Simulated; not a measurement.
Start of a relaxation of (SrSe)6/(NaBr)6 rock salt (001) superlattice on NaBr:

```xyz
24
Lattice="4.2692 0.0000 0.0000 0.0000 4.2692 0.0000 0.0000 0.0000 37.5504" Properties=species:S:1:pos:R:3 pbc="T T T"
Sr     0.0000     0.0000     0.0000
Se     2.1346     2.1346     0.0000
Sr     2.1346     2.1346     3.2397
Se     0.0000     0.0000     3.2397
Sr     0.0000     0.0000     6.4793
Se     2.1346     2.1346     6.4793
Sr     2.1346     2.1346     9.7190
Se     0.0000     0.0000     9.7190
Sr     0.0000     0.0000    12.9586
Se     2.1346     2.1346    12.9586
Sr     2.1346     2.1346    16.1983
Se     0.0000     0.0000    16.1983
Na     0.0000     0.0000    19.3275
Br     2.1346     2.1346    19.3275
Na     2.1346     2.1346    22.3463
Br     0.0000     0.0000    22.3463
Na     0.0000     0.0000    25.3650
Br     2.1346     2.1346    25.3650
Na     2.1346     2.1346    28.3837
Br     0.0000     0.0000    28.3837
Na     0.0000     0.0000    31.4025
Br     2.1346     2.1346    31.4025
Na     2.1346     2.1346    34.4213
Br     0.0000     0.0000    34.4213
```

These are PBE (plane waves to 420 eV, PAW) values and carry that method's errors. Spin–orbit coupling is left out. Its k-point mesh 6×6×1, Fermi–Dirac width 0.01 eV.

Held fixed: cell quantities a, b, angles; free forces relaxed under 0.02 eV/Å.

**Question.** What does it relax into, and how much energy is released?

**Answer.** The energy falls by 0.050 eV, and the end has space group P4/nmm, which the start had and the run cannot lower.

```xyz
24
Lattice="4.2692 0.0000 0.0000 0.0000 4.2692 0.0000 0.0000 0.0000 37.3077" Properties=species:S:1:pos:R:3 pbc="T T T"
Sr     0.0000     0.0000     0.0977
Se     2.1346     2.1346     0.0557
Sr     2.1346     2.1346     3.2521
Se     0.0000     0.0000     3.2641
Sr     0.0000     0.0000     6.4530
Se     2.1346     2.1346     6.4489
Sr     2.1346     2.1346     9.6406
Se     0.0000     0.0000     9.6447
Sr     0.0000     0.0000    12.8414
Se     2.1346     2.1346    12.8295
Sr     2.1346     2.1346    15.9959
Se     0.0000     0.0000    16.0379
Na     0.0000     0.0000    19.0849
Br     2.1346     2.1346    19.1915
Na     2.1346     2.1346    22.1959
Br     0.0000     0.0000    22.1631
Na     0.0000     0.0000    25.1842
Br     2.1346     2.1346    25.1970
Na     2.1346     2.1346    28.2171
Br     0.0000     0.0000    28.2043
Na     0.0000     0.0000    31.2054
Br     2.1346     2.1346    31.2382
Na     2.1346     2.1346    34.3164
Br     0.0000     0.0000    34.2099
```
